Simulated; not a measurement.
Consider this model of molten Si₂₈Te₂₈. The frame is taken from the liquid, at a set temperature of 1350 K (mean kinetic temperature of the stretch 1385 K), run with the CHGNet potential and a short-range wall. The volume is set by the preparation, not predicted. It is a model cell: composition and starting density were chosen by hand, and all elements were melted together. Levels lie close to the Fermi energy in this frame, and no moments were tried. The stretch lasted under a few ps.

```xyz
56
Lattice="11.6356 0.0000 0.0000 0.0000 11.6356 0.0000 0.0000 0.0000 11.6356" Properties=species:S:1:pos:R:3 pbc="T T T"
Si     8.7478     5.8655    11.5269
Si     0.6883     3.2207    11.1911
Si     9.4345    11.0514     6.5307
Si    10.2305     0.3701     2.9599
Si     0.5700     5.6696     6.0750
Si     2.3114     0.7294     2.0685
Si     8.2961     1.9217     3.3217
Si    10.0158     6.3360     7.3772
Si     7.7350     1.5596     5.9920
Si     0.4744     2.6936     2.1008
Si     6.5685    10.1775     7.2855
Si    10.5052     2.1383     0.5099
Si     5.8731     3.6096     8.9631
Si     5.2051     4.7645     6.6496
Si    10.0473     4.4070     5.9175
Si     2.1201     2.6461     6.8836
Si     9.3976     1.7804     7.8701
Si    10.6072     7.7612     4.3207
Si    10.5439     4.7546     0.7589
Si     2.4814     1.4826     4.8108
Si     0.0563     0.1691     4.9815
Si     0.5976     3.7821     4.6526
Si     0.9792    10.4111     2.1279
Si     3.8698     3.2657     5.3010
Si     8.8861     3.9866     2.8165
Si    10.4794     5.4555     3.4785
Si    11.1063     2.0535     6.2748
Si     5.5336     2.2836     6.9896
Te     0.1276    11.5475    11.2132
Te     3.8135     4.9665     9.9125
Te     8.0631    11.1142     9.1935
Te     0.7646     6.3196     1.6636
Te     7.6696     5.1599     5.2934
Te     3.1386     7.7506     0.3458
Te     7.6655     8.0172     6.6453
Te     5.8739     2.2920     3.5489
Te     5.5819     9.3767     0.4900
Te     7.0305     6.9896     9.9131
Te     8.8640    10.5548     3.9982
Te     0.2689     9.8800     7.5586
Te     4.4468    11.1262     5.8460
Te     0.3826     1.6161     8.6406
Te     3.1275     5.1444     3.5660
Te     4.5978    10.9312     2.6854
Te     4.9439     8.4147     8.3080
Te     8.1983     7.5605     2.4350
Te     4.1902     0.5864     8.2416
Te     6.4064     2.6380     0.0554
Te     2.9376     3.7225     0.6083
Te     1.2753     8.9611     4.5358
Te     1.4730     5.6954     8.2482
Te     8.6989     4.1193     9.1136
Te     8.7551     0.3252     0.6687
Te     4.3696     0.6786    11.1045
Te    10.8553     8.2413     9.2497
Te     6.8008     5.2477     1.6179
```

Calculation: PBE-D3(BJ), scalar-relativistic without spin-orbit coupling, PAW (unnamed code default set, large-core Te) (plane waves to 420 eV). Sampling: one k-point at (1/4, 1/4, 1/4); Fermi-Dirac width 0.1 eV; no spin polarisation. One k-point is coarse where levels lie close to the Fermi energy, as here: forces can move by some tenths of an eV/Å on a denser mesh.

Q: What static pressure (without the ions' kinetic part) does the frame have on this sampling and cutoff?

A: 2.1 kbar

Q: Which atoms bear the largest forces, and how large is the r.m.s. force component?

A: Te39 (5.27 eV/Å along [-0.52, -0.78, 0.34]), Si4 (4.51 eV/Å along [0.71, 0.60, -0.37]), Te41 (2.85 eV/Å along [-0.15, -0.43, -0.89]), Si7 (2.08 eV/Å along [0.50, -0.77, 0.39]), Te47 (1.96 eV/Å along [-0.41, 0.23, 0.88]), Si5 (1.82 eV/Å along [-0.42, 0.47, -0.77]), Te55 (1.71 eV/Å along [-0.39, -0.67, 0.63]), Si20 (1.70 eV/Å along [-0.64, -0.74, -0.21]). The r.m.s. component is 0.83 eV/Å.
